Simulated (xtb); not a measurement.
xtb 6.7.1, GFN1-xTB: Cd(hfac)(fmdH)(OH2)2, 27 atoms. The geometry is a generated start, not checked to be a minimum at this level.

```yaml
run_flags: --grad
method: GFN1-xTB
"--acc": 1 (default)
"--etemp (K)": 300 (default)
basis_functions: 92
valence_electrons: 110
```

```xyz
27

Cd    -0.6913     0.8789     0.9634
F      3.5536     0.1965    -1.1009
C      2.6102     0.3834    -2.0374
F      2.9192    -0.4204    -3.0626
F      2.7379     1.6408    -2.4750
C      1.1978     0.1361    -1.4512
C      0.6779    -1.1489    -1.6162
C     -0.5483    -1.5035    -1.0523
C     -0.9669    -2.9772    -1.2895
F     -2.0981    -3.2706    -0.6404
F     -1.1770    -3.2358    -2.5890
F     -0.0346    -3.8458    -0.8696
O     -1.3437    -0.8091    -0.4003
O      0.6803     1.1120    -0.8833
H      1.2438    -1.8909    -2.1538
C      0.8015     0.9756     2.9477
N      0.3054    -0.1598     2.5279
N      0.4333     2.0626     2.3232
H      1.4901     1.0138     3.7979
H      0.6149    -0.9834     3.0303
H      0.8381     2.9226     2.6731
O     -1.6619     2.6435    -0.2785
H     -1.0530     2.5368    -1.0208
H     -1.3974     3.4572     0.1673
O     -2.9434     0.4508     1.6147
H     -2.9068    -0.3620     2.1307
H     -3.2813     0.1966     0.7447
```

Charge 0 and multiplicity 1 are set for this test and not shown to be the ground state.

One run each on 1 thread. Values of broydamp tried: 0.02, 0.05, 0.1, 0.2, 0.4 (default), 0.6, 0.8, 1.

Q: Which value of broydamp needs the fewest SCC iterations, and what happens away from it?

A: Fewest SCC iterations, within one of each other: 0.4 (default) with 11, 0.6 with 12. The count rises to 20 at 0.02. All converge to one solution.

```csv
broydamp,SCC iterations,end
0.02,20,same solution
0.05,17,same solution
0.1,15,same solution
0.2,13,same solution
0.4 (default),11,same solution
0.6,12,same solution
0.8,13,same solution
1,15,same solution
```
